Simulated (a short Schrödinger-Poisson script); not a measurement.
**MOS inversion layer, ZrO2 on p-type Si(110)**

Structure: MOS inversion layer, ZrO2 on p-type Si(110), at 150 K.

```csv
layer,material,thickness (nm),Na (cm⁻³)
1,ZrO2,3.5,-
2,Si,890,2.3e17
```

The device is made up for the run: typed textbook-type constants, with dimensions and the other settings drawn at random. ZrO2: permittivity 25, conduction-band edge (eV) 1.45, gap (eV) 5.7, electron mass (mₑ) 0.3. Si: permittivity 11.7, conduction-band edge (eV) 0, gap (eV) 1.124, Nv at 300 K (cm⁻³) 3.1e19.

Channel valleys (confinement mass, in-plane density-of-states mass, number): Δ4 0.315, 0.324, 4; Δ2 0.19, 0.417, 2. At the gate the conduction-band edge of layer 1 lies 1.5 eV − eVg above the Fermi level of the channel; the field vanishes at the back. Gaps are held at their typed values at every temperature. Mesh 0.03 nm at interfaces.

Solved with a short Schrödinger-Poisson script written for these runs: 1D Poisson equation in equilibrium, electrons quantum, Hartree (BenDaniel-Duke, 12 states a valley, the channel's in-plane mass for all, wave functions ending at the dielectric), parabolic valleys, classical holes, full ionisation, no traps, pinning or gate leakage.

| Vg (V) | electrons (cm⁻²) | C (μF/cm²) | Δ4 E0 (meV) | Δ4 E1 (meV) | Δ2 E0 (meV) | Δ2 E1 (meV) |
|---|---|---|---|---|---|---|
| 0 | 2.53e6 | 0.137 | 193.6 | 267.0 | 211.8 | 298.0 |
| 0.05 | 9.73e7 | 0.135 | 146.4 | 221.1 | 164.9 | 252.6 |
| 0.1 | 3.71e9 | 0.173 | 99.3 | 175.3 | 118.1 | 207.4 |
| 0.15 | 9.81e10 | 0.923 | 56.9 | 134.4 | 76.2 | 167.1 |
| 0.2 | 5.72e11 | 2.09 | 33.6 | 114.1 | 54.1 | 147.4 |
| 0.25 | 1.30e12 | 2.56 | 22.2 | 106.4 | 44.4 | 140.2 |
| 0.3 | 2.14e12 | 2.81 | 14.9 | 102.9 | 38.9 | 137.3 |
| 0.35 | 3.05e12 | 2.98 | 9.4 | 101.1 | 35.3 | 136.0 |
| 0.4 | 4.00e12 | 3.10 | 4.9 | 100.3 | 32.6 | 135.6 |
| 0.45 | 4.98e12 | 3.21 | 1.0 | 100.0 | 30.5 | 135.6 |
| 0.5 | 6.00e12 | 3.29 | -2.4 | 100.0 | 28.8 | 135.9 |
| 0.55 | 7.04e12 | 3.36 | -5.6 | 100.2 | 27.4 | 136.3 |
| 0.6 | 8.10e12 | 3.43 | -8.5 | 100.5 | 26.2 | 136.9 |
| 0.65 | 9.18e12 | 3.49 | -11.3 | 101.0 | 25.1 | 137.5 |
| 0.7 | 1.03e13 | 3.54 | -14.0 | 101.4 | 24.1 | 138.2 |
| 0.75 | 1.14e13 | 3.59 | -16.6 | 101.9 | 23.2 | 138.8 |
| 0.8 | 1.25e13 | 3.63 | -19.1 | 102.4 | 22.3 | 139.5 |

Gate voltages with under 1e6 electrons/cm² are left out.

Subbands count from the Fermi level.
